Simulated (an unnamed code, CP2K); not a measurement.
An unnamed-code input for a self-consistent single point of TiTe (P6_3/mmc, 4 atoms in the cell) (DFT, PBEsol, plane waves, PAW files made with PBE):

Unnamed-code input:
```yaml
crystal:
  lattice:
    - [3.59125100, 0.00000000, 0.00000000]
    - [-1.79562600, 3.11011500, 0.00000000]
    - [0.00000000, 0.00000000, 7.14359600]
  atoms:
    - { symbol: Ti, position: [0.00000000, 0.00000000, 0.50000000] }
    - { symbol: Ti, position: [0.00000000, 0.00000000, 0.00000000] }
    - { symbol: Te, position: [0.66666700, 0.33333300, 0.25000000] }
    - { symbol: Te, position: [0.33333300, 0.66666700, 0.75000000] }
kpoints:
  mp_grid:
    grid: [7, 7, 3]
hamiltonian:
  xc: pbesol
  pseudopotentials:
    paw: { folder: ./paw }
    kind: paw
scf:
  occupations:
    method: fermi_dirac
    width: 0.1
output:
  forces: true
  eigenvalues: true
  stress: true
```

Q: Give the CP2K input for the same structure, mesh, smearing and functional.

A: This is the input that was run; spellings and numerical settings could be chosen otherwise.

```
&GLOBAL
  PROJECT scf
  RUN_TYPE ENERGY_FORCE
  PRINT_LEVEL MEDIUM
&END GLOBAL
&FORCE_EVAL
  METHOD Quickstep
  STRESS_TENSOR ANALYTICAL
  &DFT
    BASIS_SET_FILE_NAME BASIS_MOLOPT
    POTENTIAL_FILE_NAME GTH_POTENTIALS
    &QS
      METHOD GPW
      EPS_DEFAULT 1E-10
    &END QS
    &MGRID
      CUTOFF 600
      REL_CUTOFF 60
      NGRIDS 5
    &END MGRID
    &SCF
      SCF_GUESS ATOMIC
      EPS_SCF 1E-6
      MAX_SCF 100
      ADDED_MOS 7
      &DIAGONALIZATION
        ALGORITHM STANDARD
      &END DIAGONALIZATION
      &MIXING
        METHOD BROYDEN_MIXING
        ALPHA 0.3
        NBUFFER 12
        BETA 1.5
      &END MIXING
      &SMEAR ON
        METHOD FERMI_DIRAC
        ELECTRONIC_TEMPERATURE [K] 1160.45
      &END SMEAR
    &END SCF
    &KPOINTS
      SCHEME MONKHORST-PACK 7 7 3
    &END KPOINTS
    &XC
      &XC_FUNCTIONAL
        &PBE
          PARAMETRIZATION PBESOL
        &END PBE
      &END XC_FUNCTIONAL
    &END XC
    &PRINT
      &MO
        EIGENVALUES T
        OCCUPATION_NUMBERS T
        NDIGITS 8
        FILENAME mo
        &EACH
          QS_SCF 0
        &END EACH
        ADD_LAST NUMERIC
      &END MO
      &MULLIKEN ON
      &END MULLIKEN
    &END PRINT
  &END DFT
  &SUBSYS
    &CELL
      A 3.59125100 0.00000000 0.00000000
      B -1.79562600 3.11011500 0.00000000
      C 0.00000000 0.00000000 7.14359600
      PERIODIC XYZ
    &END CELL
    &COORD
      SCALED
      Ti       0.00000000     0.00000000     0.50000000
      Ti       0.00000000     0.00000000     0.00000000
      Te       0.66666700     0.33333300     0.25000000
      Te       0.33333300     0.66666700     0.75000000
    &END COORD
    &KIND Ti
      BASIS_SET DZVP-MOLOPT-SR-GTH-q12
      POTENTIAL GTH-PBE-q12
    &END KIND
    &KIND Te
      BASIS_SET DZVP-MOLOPT-SR-GTH-q6
      POTENTIAL GTH-PBE-q6
    &END KIND
  &END SUBSYS
  &PRINT
    &FORCES ON
    &END FORCES
    &STRESS_TENSOR ON
    &END STRESS_TENSOR
  &END PRINT
&END FORCE_EVAL
```

Basis settings and potentials, where a program has them, do not carry over. This input uses DFT PBEsol, GPW, DZVP-MOLOPT-SR-GTH basis, GTH-PBE potentials (GTH_POTENTIALS). Both were run: pressure 2.43 GPa in the unnamed code and 5.68 in CP2K. The unnamed code's pressure is the one without its finite-basis correction.

On CP2K: the starting cell comes from a database of computed structures (which also holds hypothetical and non-ambient phases and stackings), without a prior relaxation at this level. Its lattice was rescaled by a random factor within 2.5 % of one. Spin polarisation is off, so a magnetic state, if there is one, cannot be reached. Values carry the incompleteness of an atom-centred basis. The potentials were made for another functional than the one used. With a pressure of about 6 GPa the cell is away from its equilibrium volume at this level.

On the unnamed code: the starting cell comes from a database of computed structures (which also holds hypothetical and non-ambient phases and stackings), without a prior relaxation at this level. Its lattice was rescaled by a random factor within 2.5 % of one. Spin polarisation is off, so a magnetic state, if there is one, cannot be reached.
